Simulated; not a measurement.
Starting structure for the (111)B surface of zinc-blende InAs, As-terminated, 2x2 with 3 OH on 4 top atoms (bottom of the slab: 3 H on 4 bottom sites).

```
CELL_PARAMETERS angstrom
      8.74788     0.00000     0.00000
     -4.37394     7.57589     0.00000
      0.00000     0.00000    32.00000
ATOMIC_POSITIONS crystal
  In 0.33333 0.16667 0.30864
  In 0.83333 0.16667 0.30864
  In 0.33333 0.66667 0.30864
  In 0.83333 0.66667 0.30864
  As 0.16667 0.33333 0.33655
  As 0.66667 0.33333 0.33655
  As 0.16667 0.83333 0.33655
  As 0.66667 0.83333 0.33655
  In 0.16667 0.33333 0.42025
  In 0.66667 0.33333 0.42025
  In 0.16667 0.83333 0.42025
  In 0.66667 0.83333 0.42025
  As 0.00000 0.00000 0.44815
  As 0.50000 0.00000 0.44815
  As 0.00000 0.50000 0.44815
  As 0.50000 0.50000 0.44815
  In 0.00000 0.00000 0.53185
  In 0.50000 0.00000 0.53185
  In 0.00000 0.50000 0.53185
  In 0.50000 0.50000 0.53185
  As 0.33333 0.16667 0.55975
  As 0.83333 0.16667 0.55975
  As 0.33333 0.66667 0.55975
  As 0.83333 0.66667 0.55975
  In 0.33333 0.16667 0.64345
  In 0.83333 0.16667 0.64345
  In 0.33333 0.66667 0.64345
  In 0.83333 0.66667 0.64345
  As 0.16667 0.33333 0.67136
  As 0.66667 0.33333 0.67136
  As 0.16667 0.83333 0.67136
  As 0.66667 0.83333 0.67136
  H  0.33333 0.16667 0.25271
  H  0.83333 0.16667 0.25271
  H  0.33333 0.66667 0.25271
  O  0.16667 0.33333 0.72917
  H  0.25583 0.33333 0.74729
  O  0.66667 0.33333 0.72917
  H  0.75583 0.33333 0.74729
  O  0.16667 0.83333 0.72917
  H  0.25583 0.83333 0.74729
```

Computed with PBE (plane waves to 420 eV, PAW).

Model: 41-atom slab, 15.8 Å thick at the start with caps and adatoms, 3x3x1 mesh, Fermi-Dirac 0.025 eV, dipole correction, 8 atoms held, the rest relaxed; no symmetry held; no spin (no spin-polarised run to compare, though such a face may carry moments), no spin-orbit, no U. Held atoms (counted from 1): 9, 10, 11, 12, 13, 14, 15, 16.

Q: Which atoms move most when this structure relaxes, how far, and what energy is gained?

A: the energy falls by 1.49 eV. It is one candidate, not shown to be the stable structure of the face. Moves over a fifth of the largest (Å, atoms counted from 1):

| atom | Δx | Δy | Δz |
|---|---|---|---|
| H41 | -0.23 | 0.96 | -0.55 |
| O38 | -0.56 | -0.34 | -0.27 |
| H39 | -0.66 | 0.04 | -0.26 |
| H37 | 0.29 | 0.00 | -0.54 |
| In4 | -0.01 | 0.00 | 0.56 |
| As32 | -0.01 | 0.00 | 0.52 |
| O40 | -0.01 | 0.19 | -0.20 |
| O36 | 0.13 | -0.12 | -0.21 |
| In28 | -0.20 | 0.12 | 0.12 |
| In25 | -0.04 | -0.01 | -0.24 |
| In26 | 0.00 | -0.23 | 0.10 |
| In27 | 0.20 | 0.12 | 0.05 |

Path of the relaxation:

```
step  E − E_final (eV)
----  ----------------
1                1.486
4                0.063
7                0.015
10               0.007
12               0.005
15               0.001
18               0.001
21               0.000
```
